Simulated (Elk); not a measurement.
**Elk on La3Hg (I4/mmm, 4 atoms in the cell)**

A self-consistent loop that failed, and attempts to fix it. Method: DFT, LDA (PW92), all-electron FP-LAPW, Elk's shipped species files, APW+lo basis with extra local orbitals.

The input file:

```
tasks
  0

xctype
  3

rgkmax
  7.5

gmaxvr
  16.0

nxlo
  2

lorbcnd
  .true.

lmaxi
  2

stype
  3

swidth
  0.00367493

avec
   -4.6692411334    4.6692411334    9.8660881316
    4.6692411334   -4.6692411334    9.8660881316
    4.6692411334    4.6692411334   -9.8660881316

sppath
  'species/'

atoms
  2   : nspecies
  'La.in'   : spfname
  3   : natoms; atposl, bfcmt below
  0.7500000000  0.2500000000  0.5000000000    0.0 0.0 0.0
  0.2500000000  0.7500000000  0.5000000000    0.0 0.0 0.0
  0.5000000000  0.5000000000  0.0000000000    0.0 0.0 0.0
  'Hg.in'   : spfname
  1   : natoms; atposl, bfcmt below
  0.0000000000  0.0000000000  0.0000000000    0.0 0.0 0.0

ngridk
  7 7 7
```

Output, abridged:

```
│ Self-consistent loop started │
│ Loop number : 1 │
 total energy                :     -45126.8322701
│ Loop number : 2 │
 total energy                :     -45127.6031736
RMS change in Kohn-Sham potential (target) :   0.2175606590     (  0.1000000000E-05)
Absolute change in total energy (target)   :   0.7709035231     (  0.1000000000E-03)
│ Loop number : 3 │
 total energy                :     -45130.1965830
RMS change in Kohn-Sham potential (target) :   0.1771624900     (  0.1000000000E-05)
Absolute change in total energy (target)   :    2.786135222     (  0.1000000000E-03)
│ Loop number : 4 │
 total energy                :     -45129.9483416
RMS change in Kohn-Sham potential (target) :   0.1547535195     (  0.1000000000E-05)
   [... lines left out ...]
│ Loop number : 197 │
 total energy                :     -45125.8778527
RMS change in Kohn-Sham potential (target) :   0.5968566237E-02 (  0.1000000000E-05)
Absolute change in total energy (target)   :   0.9566601399E-01 (  0.1000000000E-03)
│ Loop number : 198 │
 total energy                :     -45126.8574481
RMS change in Kohn-Sham potential (target) :   0.1194615349E-01 (  0.1000000000E-05)
Absolute change in total energy (target)   :    1.003511838     (  0.1000000000E-03)
│ Loop number : 199 │
 total energy                :     -45128.1835071
RMS change in Kohn-Sham potential (target) :   0.2029973163E-01 (  0.1000000000E-05)
Absolute change in total energy (target)   :    1.576936966     (  0.1000000000E-03)
│ Loop number : 200 │
Reached self-consistent loops maximum

Energies :
 Fermi                       :     0.295567776345
 total energy                :     -45128.6772568

Density of states at Fermi energy :    151.5981789
 (states/Hartree/unit cell)

Estimated indirect band gap :   0.6520102148E-03
 from k-point     21 to k-point     11
Estimated direct band gap   :   0.3205882428E-02
 at k-point      3

Charges :
 core                        :    200.0000000
 valence                     :    51.00000000
 interstitial                :    7.951241288
 muffin-tins (core leakage)
  species :    1 (La)
   atom    1                 :    54.69029283     (  0.2270316829E-03)
   atom    2                 :    54.69029283     (  0.2270316829E-03)
   atom    3                 :    54.65640132     (  0.2265687672E-03)
  species :    2 (Hg)
   atom    1                 :    79.01177173     (  0.6929545169E-04)
 total in muffin-tins        :    243.0487587
 total calculated charge     :    251.0059402
 total charge                :    251.0000000
 error                       :   0.5940156322E-02

│ Self-consistent loop stopped │
```

Problem. Which changes of the SCF settings fix it?

Solution. One answer among several that fit: Convergence came with: autolinengy: default → true; dlefe: default → -0.3 Ha.

| change | ending | iterations | energy (eV/atom) | net moment (μB/atom) |
|---|---|---|---|---|
| mixsdb: default → 2 | time limit | 105 | – | – |
| autolinengy: default → true; dlefe: default → -0.3 Ha | converged | 18 | -306977.7758 | – |
| mixtype: default → 0; beta0: default → 0.7 | time limit | 113 | – | – |

The starting cell comes from a database of computed structures (which also holds hypothetical and non-ambient phases and stackings), without a prior relaxation at this level. Its lattice was rescaled by a random factor within 2.5 % of one. Spin-orbit coupling is off.
